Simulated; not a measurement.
Cubic perovskite RbZnF3, treated with PBE0 (plane waves, PAW).

Numerical settings: plane-wave cutoff 460 eV, 6×6×6 k mesh, Fermi–Dirac smearing 0.01 eV, scalar-relativistic PAW data made under PBE.

Pressure at four volumes; x = ln(V/14.113 Å³). One pressure is withheld.

```
V (Å³/atom)        x  P (GPa)
-----------  -------  -------
13.408       -0.0512        ?
13.760       -0.0253     2.22
14.113        0.0000     0.16
14.819        0.0488    -3.18
```

Pass a parabola P(x) through the three rows shown, estimate the bulk modulus and its pressure derivative near zero pressure, and predict the withheld pressure.

Slopes between the rows: (0.16 − (2.22))/(0.0000 − (-0.0253)) = -81.42 and (-3.18 − (0.16))/(0.0488 − (0.0000)) = -68.44 GPa. Their difference over the span 0.0741 is c = 12.98/0.0741 = 175.2 GPa, so P(x) = 2.22 + (-81.42)(x − (-0.0253)) + 175.2 (x − (-0.0253))(x − (0.0000)). At the middle row B = −dP/dx = −[-81.42 + 175.2 × 0.0253] = 77.0 GPa, and B′ = dB/dP = 2c/B = 4.6. At x = -0.0512 the parabola gives 4.56 GPa; the run gives 4.60 GPa. The Birch–Murnaghan fit to the energies at all volumes has B0 = 76.0 GPa and B′ = 4.7.
